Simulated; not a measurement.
A structure of In-slab on WS2 (a run towards one local minimum of the spacing) (WS2 trigonal-prismatic (1H); with S of the lower layer towards In of the upper; layers strained to one cell) off equilibrium:

```yaml
crystal:
  lattice:
    - [3.15936, 0.00000, 0.00000]
    - [-1.57968, 2.73608, 0.00000]
    - [0.00000, 0.00000, 32.18100]
  atoms:
    - { symbol: S, position: [0.66667, 0.33333, 0.27967] }
    - { symbol: W, position: [0.33333, 0.66667, 0.32845] }
    - { symbol: S, position: [0.66667, 0.33333, 0.37724] }
    - { symbol: In, position: [0.33333, 0.66667, 0.46736] }
    - { symbol: In, position: [0.66667, 0.33333, 0.55168] }
    - { symbol: In, position: [0.00000, 0.00000, 0.63600] }
    - { symbol: In, position: [0.33333, 0.66667, 0.72032] }
```

Level of theory: PBE (plane waves to 420 eV, PAW). Scalar-relativistic, without spin–orbit coupling. Its k-point mesh 15×15×1, Fermi–Dirac width 0.05 eV. A dipole correction is on.

**Question.** What forces act on the atoms (eV/Å, in the order given)?

**Answer.** 
| atom | Fx | Fy | Fz |
|---|---|---|---|
| S1 | 0.000 | 0.000 | -0.261 |
| W2 | 0.000 | 0.000 | -0.214 |
| S3 | 0.000 | 0.000 | 0.196 |
| In4 | 0.000 | 0.000 | -0.057 |
| In5 | 0.000 | 0.000 | 0.175 |
| In6 | 0.000 | 0.000 | -0.134 |
| In7 | 0.000 | 0.000 | 0.295 |
